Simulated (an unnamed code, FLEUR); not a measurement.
A FLEUR input for a self-consistent single point of SrCl2 (P1, 3 atoms in the cell) (DFT, LDA (Perdew-Zunger), all-electron FLAPW (FLEUR), scalar-relativistic valence):

Input of the input generator:

```
SrCl2 FLAPW
&input film=f /
0.0000000000 3.4900000000 3.4900000000
3.4900000000 -0.0000000000 3.4900000000
3.4900000000 3.4900000000 0.0000000000
1.8897261246
1.0 1.0 1.0

3
38 -0.0027050000 -0.0089210000 0.0023840000
17 0.2410870000 0.2573820000 0.2481460000
17 0.7616180000 0.7515390000 0.7494700000

&comp jspins=1 /
&exco xctyp='pz' /
&kpt div1=4 div2=4 div3=4 gamma=t /
&end /
```

```xml
<?xml version="1.0" encoding="UTF-8" standalone="no"?>
<fleurInput fleurInputVersion="0.39">
   <comment>
      SrCl2 FLAPW                                                                                         
   </comment>
   <calculationSetup>
      <cutoffs Kmax="4.0" Gmax="16.0" GmaxXC="16.0" numbands="0"/>
      <scfLoop itmax="60" minDistance="0.00001" maxIterBroyd="15" imix="Anderson" alpha="0.05" precondParam="0.0" spinf="2.0"/>
      <coreElectrons ctail="T" frcor="F" kcrel="0" coretail_lmax="0"/>
      <xcFunctional name="pz" relativisticCorrections="F"/>
      <magnetism jspins="1"/>
      <soc l_soc="F" theta="0.0" phi="0.0" spav="F"/>
      <expertModes spex="0" secvar="F"/>
      <geometryOptimization l_f="T" forcealpha="1.0" forcemix="BFGS" epsdisp="0.00001" epsforce="0.00001"/>
      <ldaU l_linMix="F" mixParam="0.05" spinf="1.0"/>
   </calculationSetup>
   <cell>
      <bzIntegration valenceElectrons="24.0" mode="hist" fermiSmearingEnergy="0.00183747">
         <kPointListSelection listName="default-1"/>
         <!-- k-points included here -->
         <xi:include xmlns:xi="http://www.w3.org/2001/XInclude" href="kpts.xml"> </xi:include>
      </bzIntegration>
      <!-- symmetry operations included here -->
      <xi:include xmlns:xi="http://www.w3.org/2001/XInclude" href="sym.xml"> </xi:include>
      <bulkLattice scale="1.0">
         <bravaisMatrix>
            <row-1>    0.0000000000000000     6.5951441748540001     6.5951441748540001</row-1>
            <row-2>    6.5951441748540001     0.0000000000000000     6.5951441748540001</row-2>
            <row-3>    6.5951441748540001     6.5951441748540001     0.0000000000000000</row-3>
         </bravaisMatrix>
      </bulkLattice>
   </cell>
   <atomSpecies>
      <species name="Strontium (Sr)" element="Sr" atomicNumber="38">
         <mtSphere radius="2.68" gridPoints="925" logIncrement="0.014"/>
         <atomicCutoffs lmax="10" lnonsphr="8"/>
         <electronConfig flipSpins="F">
            <coreConfig>(1s1/2) (2s1/2) (2p1/2) (2p3/2) (3s1/2) (3p1/2) (3p3/2) (3d3/2) (3d5/2)</coreConfig>
            <valenceConfig>(4s1/2) (4p1/2) (4p3/2) (5s1/2)</valenceConfig>
         </electronConfig>
         <energyParameters s="5" p="5" d="4" f="4"/>
         <lo type="SCLO" l="0" n="4" eDeriv="0"/>
         <lo type="SCLO" l="1" n="4" eDeriv="0"/>
      </species>
      <species name="Chlorine (Cl)" element="Cl" atomicNumber="17">
         <mtSphere radius="2.04" gridPoints="705" logIncrement="0.017"/>
         <atomicCutoffs lmax="8" lnonsphr="6"/>
         <electronConfig flipSpins="F">
            <coreConfig>(1s1/2) (2s1/2) (2p1/2) (2p3/2)</coreConfig>
            <valenceConfig>(3s1/2) (3p1/2) (3p3/2)</valenceConfig>
            <stateOccupation state="(3p1/2)" spinUp="0.8333333333333" spinDown="0.8333333333333"/>
            <stateOccupation state="(3p3/2)" spinUp="1.6666666666667" spinDown="1.6666666666667"/>
         </electronConfig>
         <energyParameters s="3" p="3" d="3" f="4"/>
      </species>
   </atomSpecies>
   <atomGroups>
      <atomGroup species="Strontium (Sr)">
         <relPos label="                   1">-.0027050000 -.0089210000 .0023840000</relPos>
         <force calculate="T" relaxXYZ="TTT"/>
      </atomGroup>
      <atomGroup species="Chlorine (Cl)">
         <relPos label="                   2">.2410870000 .2573820000 .2481460000</relPos>
         <force calculate="T" relaxXYZ="TTT"/>
      </atomGroup>
      <atomGroup species="Chlorine (Cl)">
         <relPos label="                   3">-.2383820000 -.2484610000 -.2505300000</relPos>
         <force calculate="T" relaxXYZ="TTT"/>
      </atomGroup>
   </atomGroups>
   <output dos="F" band="F" slice="F">
      <checks vchk="F" cdinf="F"/>
      <bandDOS minEnergy="-.5*Htr" maxEnergy="0.5*Htr" sigma="0.015" storeEVData="T"/>
      <vacuumDOS vacdos="F" integ="F" star="F" nstars="0" locx1="0.0" locy1="0.0" locx2="0.0" locy2="0.0" nstm="0" tworkf="0.0"/>
      <unfoldingBand unfoldBand="F" supercellX="1" supercellY="1" supercellZ="1"/>
      <plotting iplot="0" polar="F">
         <plot TwoD="T" vec1="  1.0  0.0  0.0" vec2="  0.0  1.0  0.0" vec3="  0.0  0.0  1.0" zero="  0.0  0.0  0.0" file="plot"/>
      </plotting>
      <chargeDensitySlicing numkpt="0" minEigenval="0.0" maxEigenval="0.0" nnne="0" pallst="F"/>
      <specialOutput eonly="F"/>
      <magneticCircularDichroism mcd="F" energyLo="-10.0" energyUp="0.0"/>
   </output>
  <!-- We include the file relax.xml here to enable relaxations (see documentation) -->
  <xi:include xmlns:xi="http://www.w3.org/2001/XInclude" href="relax.xml"> <xi:fallback/> </xi:include>
</fleurInput>
```

### Question
Give the unnamed-code input for the same structure, mesh, smearing and functional.

### Answer
One input that does it (others would too):

Unnamed-code input:
```yaml
# SrCl2
crystal:
  lattice:
    - [0.00000000, 3.49000000, 3.49000000]
    - [3.49000000, 0.00000000, 3.49000000]
    - [3.49000000, 3.49000000, 0.00000000]
  atoms:
    - { symbol: Sr, position: [-0.00270500, -0.00892100, 0.00238400] }
    - { symbol: Cl, position: [0.24108700, 0.25738200, 0.24814600] }
    - { symbol: Cl, position: [0.76161800, 0.75153900, 0.74947000] }
kpoints:
  mp_grid: { grid: [4, 4, 4] }
hamiltonian:
  xc: lda
  pseudopotentials: { kind: paw }
scf:
  occupations: { method: fermi_dirac, width: 0.0037 Ry }
output:
  forces: true
  eigenvalues: true
  stress: true
```

Basis settings and potentials, where a program has them, do not carry over. This input uses DFT, LDA (PW92), plane waves, default PAW files made with PBE. LDA parametrisations can differ slightly between programs. The width in Ry is rounded to four decimals.

The starting cell has typed, rounded lattice constants, without a prior relaxation at this level. Its atoms were displaced at random from the sites of space group no. 225.
